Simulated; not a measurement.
DFT, PBE, plane waves, the program's default PAW files: bcc Li, atoms displaced (Li128), 128 atoms. Basis and mesh were picked for this test and aren't claimed converged.

```yaml
cell: 14.04, 14.04, 14.04 Å; 90, 90, 90°
distance_to_the_nearest_atom: 2.93 to 3.03 Å
task: single point
k mesh: 2×2×2
hamiltonian.xc: pbe
kind_of_files: paw
scf.occupations.method: fermi_dirac
scf.occupations.width: 0.1 eV
output.forces: true
memory maximum (--max-ram): 200GiB
accuracy: medium (default)
basis.precision: auto (default)
basis.xc_grid: 2 (default)
scf.mixing.algorithm: auto (default)
scf.mixing.preconditioner: auto (default)
scf.convergence.dr2_threshold: 1e-06 (default)
scf.lower_state_search: light (default)
k-points after symmetry: 8
bands_at_the_start: 320
electrons: 384
plane waves at Γ: 54339
cutoff (eV): 420
FFT grid: 96×96×96
symmetry_operations: 1
```

It runs on a single node (Arm Neoverse V2, 96 cores on 1 socket, no SMT, 1 L3 cache group).

Times are wall-clock medians of two to five runs, from launch to exit, with nothing else on the machine. Processes are pinned to neighbouring cores unless said otherwise. Build: release build for Arm (Neoverse V2), one process with threads. Other compilers and libraries give other times. Scratch files lie in a memory file system.

All on 88 threads. Base settings, kept where nothing else is said: scf.eigensolver.kind = auto (default), scf.eigensolver.cushion = auto (default) (scf.eigensolver.max_subspace_factor not set). The candidates, on 88 cores each, agree within 1.0 meV/atom in energy, 10 meV/Å in forces (largest component):
A. scf.eigensolver.kind = davidson, scf.eigensolver.cushion = true
B. the base settings
C. scf.eigensolver.kind = davidson, scf.eigensolver.max_subspace_factor = 2
D. scf.eigensolver.kind = davidson
E. scf.eigensolver.kind = davidson, scf.eigensolver.max_subspace_factor = 6

Q: Which of these settings finishes first?

A: B (the base settings), 8.6 s. At the other end C takes 2.9× as long.

```csv
candidate,wall time,repeats,applications of H to a band
B,8.6 s,3 runs within 1 %,32787
D,22 s,2 runs within 1 %,57504
E,22 s,2 runs within 2 %,57323
A,24 s,2 runs within 1 %,60752
C,25 s,2 runs within 1 %,71033
```

From the slowest to the fastest: The largest move is in band solves (diag): 22 s to 6.1 s. The band solves carry the change: the iterations make 66387 against 32257 applications of H to a band, at 0.33 against 0.19 ms of diag time each. What the program resolved moves too: band solver from davidson to band_cg. In the fastest run the program took: scf.mixing.algorithm MSR1, scf.mixing.preconditioner Kerker, scf.eigensolver.kind band_cg, --slots 7, --kpoint-pools 1.

Keys are those of the program.
